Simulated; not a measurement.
Start from BeTe in the zinc blende structure (space group F-43m, No. 216).

```
CELL_PARAMETERS angstrom
      0.00000     2.77712     2.77712
      2.77712     0.00000     2.77712
      2.77712     2.77712     0.00000
ATOMIC_POSITIONS crystal
  Be 0.00000 0.00000 0.00000
  Te 0.25000 0.25000 0.25000
```

Cartesian axes are those of the cell as printed.

The values are results of an electronic-structure code, LDA, PAW, cutoff 420 eV, no spin-orbit coupling, not measurements.

Strains are applied to the cell and any free atomic positions relax.

One change was made to it. Results:

The shortest interatomic distance rises by 0.020 Å to 2.425 Å; the band gap drops by 0.04 eV (1.79 eV → 1.75 eV).

**Question.** Which change produced these results?
A) uniaxial strain ε_zz = −3.00 %
B) uniaxial strain ε_zz = +0.50 %
C) uniaxial strain ε_zz = +2.50 %
D) uniaxial strain ε_zz = −0.50 %
E) uniaxial strain ε_zz = −2.50 %

**Answer.** C, uniaxial strain ε_zz = +2.50 %. For comparison, the shortest interatomic distance in the other runs: uniaxial strain ε_zz = −2.50 % gives 2.385 Å; uniaxial strain ε_zz = +0.50 % gives 2.409 Å; uniaxial strain ε_zz = −3.00 % gives 2.381 Å; uniaxial strain ε_zz = −0.50 % gives 2.401 Å.

With Te present, leaving out spin-orbit coupling can change the band edges. Stability against distortions was not tested.
